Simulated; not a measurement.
The reference is BN in the wurtzite structure (space group P6_3mc, No. 186; a = 2.555 Å, c = 4.225 Å). Axes: x lies along a and z along c of the hexagonal cell.

Level of theory: Kohn–Sham DFT with the PBE functional, run with PAW and 420 eV plane waves, no SOC.

Base values:

The smallest direct gap is 8.23 eV and the valence-band top at Γ comes out as 0.00, 0.00, -0.26 eV.

It is then changed as follows: uniaxial strain ε_xx = +1.80 %, all other strain components held at zero; the atoms relax in the strained cell.

Q: What happens to the smallest direct gap, energy relative to the base and valence-band top at Γ?

A: The smallest direct gap falls by 0.228 eV, from 8.23 eV to 8.01 eV; the energy grows by 5.3 meV/atom; the valence-band top at Γ (three highest levels, from the VBM) becomes 0.00, -0.11, -0.28 eV (base: 0.00, 0.00, -0.26 eV).

Stability against distortions was not tested.
